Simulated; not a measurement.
O interstitial in rock-salt CaO: one set of geometries, relaxed with PBE, evaluated (PAW, plane waves to 420 eV, 500 eV under r2SCAN) with PBE, r2SCAN.

Set-up: 64-site cell; 2×2×2 shifted k-points; start: void with 4Ca4O nearest; charged states image-corrected; not converged in cell size; flagged in the runs: a doubtful potential alignment.

```tsv
quantity	PBE	r2SCAN
host gap (eV)	3.66	4.20
ε(0/−1) above the VBM (eV), not thermodynamic with either functional	2.44	2.66
ε(−1/−2) above the VBM (eV), not thermodynamic with either functional	1.79	2.15
neutral formation energy against O2 molecule in a box (eV)	1.34	1.24
largest moment on one atom at charge −1 (μB)	0.45	0.50
```

PBE narrows the gap by 0.54 eV against r2SCAN, the highest level run, and puts the levels 0.29 eV lower above the valence-band maximum on average.

The program is a first-principles code.
